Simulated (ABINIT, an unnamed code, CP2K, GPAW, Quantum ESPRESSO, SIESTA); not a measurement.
**One structure in several programs: Pt3Ti (P1, 4 atoms in the cell)**

Self-consistent single point, at a second geometry (lattice scaled by 0.98). First geometry:

```yaml
crystal:
  lattice:
    - [3.92000, 0.00000, 0.00000]
    - [0.00000, 3.92000, 0.00000]
    - [0.00000, 0.00000, 3.92000]
  atoms:
    - { symbol: Ti, position: [0.99370, 0.01374, 0.01280] }
    - { symbol: Pt, position: [0.01022, 0.48850, 0.49204] }
    - { symbol: Pt, position: [0.48836, 0.01025, 0.49282] }
    - { symbol: Pt, position: [0.50772, 0.48751, 0.00234] }
```

Shared settings, as the unnamed code writes them: kpoints.mp_grid.grid = 5 5 5; scf.occupations.method = gaussian; scf.occupations.width = 0.0073 Ry. Potentials and cutoffs stand in the table.

| code | model | ΔF from the first geometry (meV/atom) | pressure (GPa) | largest force (eV/Å) | cutoff |
|---|---|---|---|---|---|
| GPAW | PBE, GPAW PAW datasets PBE (gpaw-data 1.0.1) | 88.2 | 25.71 | 1.903 | 850 eV |
| SIESTA | GGA PBE, numerical atomic orbitals DZP, PseudoDojo PBE standard norm-conserving potentials (rewritten from UPF to PSML) | 90.9 | 27.01 | 2.290 | grid 350 Ry |
| Quantum ESPRESSO | PBE, PSlibrary ultrasoft (PBE) pseudopotentials | 100.8 | 28.49 | 2.030 | 60 Ry |
| unnamed code | PBE, PAW files | 87.7 | 25.68 | 1.919 | default |
| ABINIT | PBE, norm-conserving pseudopotentials (PseudoDojo nc-sr-05 PBE standard) | 85.7 | 25.34 | 1.912 | 42 Ha |
| CP2K | PBE, GPW, DZVP-MOLOPT-SR-GTH basis, GTH-PBE potentials (GTH_POTENTIALS) | 89.3 | 26.32 | 2.020 | grid 600 Ry |

Size of the force on each atom (eV/Å): Sizes of forces hide their directions.

```
code                Ti1    Pt2    Pt3    Pt4
----------------  -----  -----  -----  -----
GPAW              0.878  1.599  1.903  1.299
SIESTA            1.046  1.912  2.290  1.589
Quantum ESPRESSO  0.904  1.697  2.030  1.381
unnamed           0.862  1.608  1.919  1.302
ABINIT            0.865  1.604  1.912  1.298
CP2K              0.925  1.696  2.020  1.377
```

On the unnamed code's run: spin-orbit coupling is off. Spin polarisation is off.

The spread over the programs that give each value: ΔF from the first geometry within 15.1 meV/atom; pressure within 3.15 GPa; largest force within 0.387 eV/Å.

SIESTA and CP2K use small atom-centred bases, whose incompleteness enters pressures, forces and empty levels differently from a plane-wave cutoff. The unnamed code's pressure is given at a fixed set of plane waves, as the other plane-wave codes print theirs; with its correction for the finite basis it is 25.78 GPa. In the pressure, SIESTA (by 1.31) and Quantum ESPRESSO (by 2.80) lie more than 1 GPa from the median of the plane-wave programs. In the force vectors, SIESTA (by 0.376), Quantum ESPRESSO (by 0.114) and CP2K (by 0.104) lie more than 0.08 eV/Å from the median of the plane-wave programs.

The starting cell has typed, rounded lattice constants, without a prior relaxation at this level. Its atoms were displaced at random from the sites of space group no. 221. For this run, on top of that: lattice scaled by 0.98.

Left out of this page: Elk (not drawn, or without a comparable value).

Keys are those of the unnamed code.
